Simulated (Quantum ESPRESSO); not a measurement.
Output of a Quantum ESPRESSO run (abridged):

```
     G-vector sticks info
     --------------------
     sticks:   dense  smooth     PW     G-vecs:    dense   smooth      PW
     Sum         595     595    169                37985    37985    5991

     bravais-lattice index     =            0
     lattice parameter (alat)  =       6.0134  a.u.
     unit-cell volume          =     605.9176 (a.u.)^3
     number of atoms/cell      =            4
     number of atomic types    =            1
     number of electrons       =        48.00
     number of Kohn-Sham states=           29
     kinetic-energy cutoff     =      60.0000  Ry
     charge density cutoff     =     240.0000  Ry
     scf convergence threshold =      1.0E-11
     mixing beta               =       0.7000
     number of iterations used =            8  plain     mixing
     Exchange-correlation= PBE
                           (   1   4   3   4   0   0   0)

     crystal axes: (cart. coord. in units of alat)
               a(1) = (   1.000000   0.000000   0.000000 )
               a(2) = (  -0.500000   0.866025   0.000000 )
               a(3) = (   0.000000   0.000000   3.217507 )

     reciprocal axes: (cart. coord. in units 2 pi/alat)
               b(1) = (  1.000000  0.577350 -0.000000 )
               b(2) = (  0.000000  1.154701  0.000000 )
               b(3) = (  0.000000 -0.000000  0.310800 )

     ./Hf-sp.oncvpsp.upf
     Pseudo is Norm-conserving + core correction, Zval = 12.0
     Using radial grid of 1656 points,  8 beta functions with:

     atomic species   valence    mass     pseudopotential
     Hf               12.00   178.49000     Hf( 1.00)

     No symmetry found

   Cartesian axes

     site n.     atom                  positions (alat units)
         1        Hf     tau(   1) = (   0.0097025   0.0020014  -0.0240509  )
         2        Hf     tau(   2) = (  -0.0004010   0.0020975   1.6006067  )
         3        Hf     tau(   3) = (   0.0026690   0.5804275   0.8183021  )
         4        Hf     tau(   4) = (   0.4880305   0.2814989   2.4314024  )

     number of k points=    50  Fermi-Dirac smearing, width (Ry)=  0.0037
                       cart. coord. in units 2pi/alat
        k(    1) = (   0.0000000   0.0000000   0.0000000), wk =   0.0204082
        k(    2) = (   0.0000000   0.0000000  -0.1553998), wk =   0.0204082
        k(    3) = (   0.0000000   0.1649572   0.0000000), wk =   0.0408163
   [... 47 lines left out ...]

     Dense  grid:    37985 G-vectors     FFT dimensions: (  30,  30,  96)

     Initial potential from superposition of free atoms

     starting charge      47.9926, renormalised to      48.0000

     Self-consistent Calculation

     iteration #  1     ecut=    60.00 Ry     beta= 0.70
     Davidson diagonalization with overlap
     ethr =  1.00E-02,  avg # of iterations =  2.3

     Threshold (ethr) on eigenvalues was too large:
     Diagonalizing with lowered threshold

     Davidson diagonalization with overlap
     ethr =  1.53E-04,  avg # of iterations =  5.2

     total energy              =    -451.28101092 Ry
     estimated scf accuracy    <       0.09911756 Ry

     iteration #  2     ecut=    60.00 Ry     beta= 0.70
     Davidson diagonalization with overlap
     c_bands:  1 eigenvalues not converged
     ethr =  2.06E-04,  avg # of iterations =  6.8

     total energy              =    -451.11363060 Ry
     estimated scf accuracy    <       2.10889260 Ry

     iteration #  3     ecut=    60.00 Ry     beta= 0.70
     Davidson diagonalization with overlap
     ethr =  2.06E-04,  avg # of iterations =  6.9

     total energy              =    -451.24563139 Ry
     estimated scf accuracy    <       1.13309950 Ry

   [... 12 blocks of this kind left out ...]

     iteration # 16     ecut=    60.00 Ry     beta= 0.70
     Davidson diagonalization with overlap
     ethr =  3.61E-13,  avg # of iterations =  3.4

     total energy              =    -451.30693641 Ry
     estimated scf accuracy    <          1.5E-10 Ry

     iteration # 17     ecut=    60.00 Ry     beta= 0.70
     Davidson diagonalization with overlap
     ethr =  3.08E-13,  avg # of iterations =  1.5

     End of self-consistent calculation

          k = 0.0000 0.0000 0.0000 (  4757 PWs)   bands (ev):

   -47.3887 -47.3419 -47.3375 -47.2855 -16.4647 -16.1465 -15.9648 -15.7533
   -15.7495 -15.7058 -15.6937 -15.6638 -15.6621 -15.6146 -15.6116 -15.5994
     7.1963   9.0156   9.2136  10.8033  14.2192  14.9463  15.0571  15.5151
    15.5194  15.6244  15.6377  16.0070  16.0745

          k = 0.0000 0.0000-0.1554 (  4860 PWs)   bands (ev):

   -47.3875 -47.3506 -47.3290 -47.2865 -16.3587 -16.3495 -15.7751 -15.7467
   -15.7458 -15.7200 -15.7062 -15.7044 -15.6498 -15.6494 -15.6197 -15.6045
     7.7171   7.7587  10.4180  10.4345  14.3808  14.5085  15.4655  15.6434
    15.6666  15.6839  15.7124  15.7305  15.9447

   [... 48 blocks of this kind left out ...]

     the Fermi energy is    14.5190 ev

!    total energy              =    -451.30693641 Ry
     estimated scf accuracy    <          9.0E-12 Ry
     smearing contrib. (-TS)   =      -0.00205627 Ry
     internal energy E=F+TS    =    -451.30488014 Ry

     The total energy is F=E-TS. E is the sum of the following terms:
     one-electron contribution =     -82.84267395 Ry
     hartree contribution      =      57.17074618 Ry
     xc contribution           =    -114.02596678 Ry
     ewald contribution        =    -311.60698559 Ry

     convergence has been achieved in  17 iterations

     Forces acting on atoms (cartesian axes, Ry/au):

     atom    1 type  1   force =    -0.00397717   -0.00153612    0.02175783
     atom    2 type  1   force =    -0.00066413   -0.00059216    0.00654953
     atom    3 type  1   force =     0.00007462   -0.00020895   -0.00989822
     atom    4 type  1   force =     0.00456668    0.00233722   -0.01840915

     Total force =     0.031599     Total SCF correction =     0.000018

          total   stress  (Ry/bohr**3)                   (kbar)     P=       14.60
   0.00011445   0.00002121  -0.00001176           16.84        3.12       -1.73
   0.00002121   0.00008882  -0.00000536            3.12       13.07       -0.79
  -0.00001176  -0.00000536   0.00009445           -1.73       -0.79       13.89

   JOB DONE.
```

Write an input that gives this output.

Other spellings and defaults could give the same log, and not every line can be read from it. The input that was run (DFT, PBE, plane waves, SSSP 1.1.2 efficiency (PBE) pseudopotentials):

```fortran
&CONTROL
  calculation = 'scf',
  prefix = 'hf',
  outdir = './tmp',
  pseudo_dir = './',
  tprnfor = .true.,
  tstress = .true.,
/
&SYSTEM
  ibrav = 0,
  nat = 4,
  ntyp = 1,
  ecutwfc = 60,
  occupations = 'smearing',
  smearing = 'fermi-dirac',
  degauss = 0.0036749,
/
&ELECTRONS
  conv_thr = 1.0e-11,
/
ATOMIC_SPECIES
Hf   178.4900  Hf-sp.oncvpsp.upf
CELL_PARAMETERS {angstrom}
   3.182162000     0.000000000     0.000000000
  -1.591081000     2.755833000     0.000000000
   0.000000000     0.000000000    10.238628000
ATOMIC_POSITIONS {crystal}
Hf    0.010858000    0.002311000   -0.007475000
Hf    0.000810000    0.002422000    0.497468000
Hf    0.337779000    0.670220000    0.254328000
Hf    0.650554000    0.325047000    0.755679000
K_POINTS {automatic}
7 7 2  0 0 0
```

The starting cell was generated: these elements placed on a structure prototype, without a prior relaxation; it need not be a known phase or ordering of this composition. Its atoms were displaced at random from the sites of space group no. 194. Spin-orbit coupling is off.
